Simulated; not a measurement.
Results of PBEsol (PAW) for AlB2-type AlB2.

Numerical settings: plane-wave cutoff 560 eV, 18×18×12 k mesh (along the axes of the cell as run), Fermi–Dirac smearing 0.1 eV, perturbation theory, scalar-relativistic PAW data made under PBE.

The cell has the measured lattice parameters. Conventional cell: a = 3.0062 Å, b = 3.0062 Å, c = 3.2548 Å, α = 90.00°, β = 90.00°, γ = 120.00°.

```cif
data_AlB2
_chemical_formula_sum 'Al1 B2'
_space_group_name_H-M_alt 'P 1'
_space_group_IT_number 1
_cell_length_a 3.00620
_cell_length_b 3.00620
_cell_length_c 3.25480
_cell_angle_alpha 90.000
_cell_angle_beta 90.000
_cell_angle_gamma 120.000
loop_
_space_group_symop_operation_xyz
  'x, y, z'
loop_
_atom_site_label
_atom_site_type_symbol
_atom_site_fract_x
_atom_site_fract_y
_atom_site_fract_z
_atom_site_occupancy
Al1 Al 0.00000 0.00000 0.00000 1
B1 B 0.66667 0.33333 0.50000 1
B2 B 0.33333 0.66667 0.50000 1
```

Harmonic phonon frequencies (cm⁻¹; i marks an imaginary mode):

```tsv
q point	frequencies
Γ	0 0 0 298 298 428 503 972 972
M	212 213 337 360 395 468 812 820 895
K	262 293 293 409 409 654 733 733 910
A	175 175 194 194 429 459 526 992 992
```

No imaginary mode appears at these points.

Note: the cell isn't this level's own, so it is under some stress, which shifts stiffness and frequencies.
